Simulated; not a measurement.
An input (DFT with PBE, PAW potentials and a 420 eV plane-wave cutoff, no spin-orbit coupling):

Input:
```yaml
crystal:
  lattice:
    - [-2.6685253545, 2.7341355173, 5.4347039398]
    - [2.7997456801, -2.7341355173, 5.5003231922]
    - [2.6685253545, 2.7341355173, -5.4347039398]
  atoms:
    - { symbol: Cu, position: [0, 0, 0] }
    - { symbol: Cu, position: [0.75, 0.25, 0.5] }
    - { symbol: Zn, position: [0.25, 0.75, 0.5] }
    - { symbol: Sn, position: [0.5, 0.5, 0] }
    - { symbol: S, position: [0.3710565214, 0.8956811711, 0.0079452171] }
    - { symbol: S, position: [0.1043188289, 0.112264046, 0.4753753503] }
    - { symbol: S, position: [0.887735954, 0.3631113043, 0.9920547829] }
    - { symbol: S, position: [0.6368886957, 0.6289434786, 0.5246246497] }
basis: { ecutwfc: 420, ecutrho_ratio: 4, xc_grid: 2, fft_grid_basis: typed }
kpoints: { mp_grid: { grid: [9, 9, 9] } }
hamiltonian:
  xc: pbe
  dispersion: none
  pseudopotentials: { kind: paw }
scf: { occupations: { method: fermi_dirac, width: 0.05 }, convergence: { dr2_threshold: 0.0000000008 } }
relax: { f_tol: 0.005, max_steps: 50 }
output: { forces: true, stress: true }
checkpoint: { write: state.ck, write_every: 1000 }
```

**Question.** Which symmetry and how many k-points will the program report, and about how many plane waves at Γ?

**Answer.** Space group P1 (ITA 1) with 1 operations, k-points 365 of 729, and 3171 plane waves at Γ.

The cells carry an imposed strain or load. Whether these cells are dynamically stable was not tested. The final runs are not spin-polarised. The cell was made from ZnCu2SnS4 (space group I-4, No. 82) by this change: tensor shear ε_xz = +1.20 %.
